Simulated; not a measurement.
A structure of (AlN)2/(GaN)6 wurtzite (10-10) superlattice on AlN off equilibrium:

```xyz
32
Lattice="3.1302 0.0000 0.0000 0.0000 5.0182 0.0000 0.0000 0.0000 22.5643" Properties=species:S:1:pos:R:3 pbc="T T T"
Al     0.0000     0.0000     0.0000
N      0.0000     1.8868     0.0000
Al     1.5651     2.5091     0.9036
N      1.5651     4.3959     0.9036
Al     1.5651     0.0000     2.7109
N      1.5651     1.8868     2.7109
Al     0.0000     2.5091     3.6145
N      0.0000     4.3959     3.6145
Ga     0.0000     0.0000     5.4705
N      0.0000     1.8868     5.4705
Ga     1.5651     2.5091     6.4229
N      1.5651     4.3959     6.4229
Ga     1.5651     0.0000     8.3276
N      1.5651     1.8868     8.3276
Ga     0.0000     2.5091     9.2799
N      0.0000     4.3959     9.2799
Ga     0.0000     0.0000    11.1847
N      0.0000     1.8868    11.1847
Ga     1.5651     2.5091    12.1370
N      1.5651     4.3959    12.1370
Ga     1.5651     0.0000    14.0418
N      1.5651     1.8868    14.0418
Ga     0.0000     2.5091    14.9941
N      0.0000     4.3959    14.9941
Ga     0.0000     0.0000    16.8989
N      0.0000     1.8868    16.8989
Ga     1.5651     2.5091    17.8512
N      1.5651     4.3959    17.8512
Ga     1.5651     0.0000    19.7559
N      1.5651     1.8868    19.7559
Ga     0.0000     2.5091    20.7083
N      0.0000     4.3959    20.7083
```

All values below come from PBE (plane waves to 420 eV, PAW). Spin–orbit coupling is left out. Its k-point mesh 8×5×1, Fermi–Dirac width 0.01 eV.

Problem. What forces act on the atoms (eV/Å, in the order given), and what is the pressure?

Solution. 
```tsv
atom	Fx	Fy	Fz
Al1	0.000	-0.368	-0.498
N2	0.000	0.069	0.469
Al3	0.000	-0.355	-0.143
N4	0.000	0.312	-0.095
Al5	0.000	-0.355	0.143
N6	0.000	0.312	0.095
Al7	0.000	-0.368	0.498
N8	0.000	0.069	-0.469
Ga9	0.000	-0.571	0.136
N10	0.000	0.879	-0.872
Ga11	0.000	-0.598	0.502
N12	0.000	0.634	0.539
Ga13	0.000	-0.614	-0.378
N14	0.000	0.609	-0.467
Ga15	0.000	-0.599	0.374
N16	0.000	0.604	0.456
Ga17	0.000	-0.604	-0.373
N18	0.000	0.602	-0.453
Ga19	0.000	-0.602	0.373
N20	0.000	0.602	0.452
Ga21	0.000	-0.602	-0.373
N22	0.000	0.602	-0.452
Ga23	0.000	-0.604	0.373
N24	0.000	0.602	0.453
Ga25	0.000	-0.599	-0.374
N26	0.000	0.604	-0.456
Ga27	0.000	-0.614	0.378
N28	0.000	0.609	0.467
Ga29	0.000	-0.598	-0.502
N30	0.000	0.634	-0.539
Ga31	0.000	-0.571	-0.136
N32	0.000	0.879	0.872
```

Pressure: 7.51 GPa.
